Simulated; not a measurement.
## beta Ga2O3 (1 0 0) on zinc-blende BP (1 1 1) (film strained to the substrate, started from cuts of the bulks and a machine-learned relaxation; metallic at this level, with no gap by band count; slabs B10P10 and Ga8O12, both on their bulk formulas)

A periodic stack without vacuum, beta Ga2O3 (1 0 0) on zinc-blende BP (1 1 1) (film strained to the substrate, started from cuts of the bulks and a machine-learned relaxation; metallic at this level, with no gap by band count; slabs B10P10 and Ga8O12, both on their bulk formulas): substrate slab B10P10, film Ga8O12, surface cells [[-1, 2], [-1, 0]] and [[0, 1], [-1, 0]], film strained by -5.2 and +4.3 %, outermost planes B/P and GaO/GaO as cut, which need not be the usual terminations.

The start was prepared with a machine-learned potential, and the result is one local minimum, with the in-plane cell held and forces under 0.04 eV/Å; the film can end far from its bulk form.

Levels used, each named beside its values: PBE (plane waves to 420 eV, PAW); HSE06 (plane waves to 420 eV, PAW). Geometries and values that name no level are of the first. Spin–orbit coupling is left out; PBE gaps are too small against experiment. Its k-point mesh 4×7×1, Fermi–Dirac width 0.05 eV. HSE06 ran on meshes of its own (7×7×7, 5×3×2); its edges and gaps are taken over the mesh and over extra points off it, mostly where PBE has its edges.

The interface area is 17.9 Å² and the period is 25.45 Å. The heights between the nearest atoms of the two slabs at the two interfaces comes out as 1.63 and 1.42 Å. The B–Ga contacts across the interfaces within 1.22 times the sum of covalent radii is 1, mean 2.08 Å and the B–O contacts across the interfaces within 1.22 times the sum of covalent radii is 1, mean 1.46 Å. The Ga–P contacts across the interfaces within 1.22 times the sum of covalent radii is 1, mean 2.33 Å. The O–P contacts across the interfaces within 1.22 times the sum of covalent radii is 1, mean 1.68 Å, the PBE gap of the stack on the mesh, by band count is none or nearly none, so that the stack is metallic at this level and the two interfaces comes out as unlike, so that offsets are their mean. The Fermi level over the substrate's valence edge (PBE) comes out as +0.38 eV and the valence offset, film less substrate (PBE, at the middle of a substrate layer that carries a field) is -1.79 eV. The conduction offset (PBE, at the middle of a substrate layer that carries a field) comes out as -1.37 eV and the valence offset, film less substrate (HSE06 edges on the PBE line-up, at the middle of a substrate layer that carries a field) is -2.64 eV. The conduction offset (HSE06 edges on the PBE line-up, at the middle of a substrate layer that carries a field) comes out as -1.20 eV. The spin-polarised check at this geometry is falls back to no moment and the slope of the mean potential energy in the substrate comes out as -15.0 MV/cm × e. The levels of the stack inside the substrate's PBE gap at the listed points (of the film's bands or of the interfaces) comes out as 5.

```
CELL_PARAMETERS angstrom
      5.56993     0.00086    -0.09075
      0.00084     3.21518     0.08132
      0.96027    -0.66986    25.42403
ATOMIC_POSITIONS crystal
  B  0.32789 0.80592 0.04090
  B  0.84967 0.30527 0.03336
  B  0.99257 0.80589 0.14284
  B  0.49933 0.30606 0.13955
  B  0.65053 0.80640 0.24396
  B  0.15428 0.30640 0.24509
  B  0.31054 0.80689 0.34923
  B  0.80732 0.30679 0.34633
  B  0.96222 0.80714 0.44694
  B  0.46699 0.30738 0.45611
  P  0.50265 0.30595 0.06093
  P  0.00236 0.80561 0.06647
  P  0.16248 0.30607 0.16717
  P  0.65770 0.80617 0.16675
  P  0.81470 0.30653 0.26919
  P  0.31858 0.80656 0.27113
  P  0.47624 0.30705 0.37561
  P  0.97017 0.80691 0.37111
  P  0.11857 0.30728 0.47285
  P  0.64071 0.80754 0.47902
  Ga 0.74594 0.30697 0.91654
  Ga 0.50655 0.80700 0.60606
  Ga 0.27802 0.80847 0.96026
  Ga 0.04712 0.30616 0.56347
  O  0.92123 0.30388 0.97764
  O  0.22331 0.80638 0.57125
  O  0.43305 0.30802 0.93748
  O  0.71142 0.80833 0.54304
  O  0.50967 0.30720 0.64168
  O  0.73697 0.80678 0.87815
  Ga 0.98550 0.80701 0.67885
  Ga 0.24697 0.30755 0.84554
  Ga 0.46741 0.30735 0.72202
  Ga 0.78167 0.80673 0.80268
  O  0.26642 0.80738 0.71449
  O  0.98240 0.30676 0.79968
  O  0.71939 0.80692 0.72426
  O  0.51327 0.30755 0.79789
  O  0.19791 0.80775 0.88146
  O  0.97207 0.30675 0.63803
```
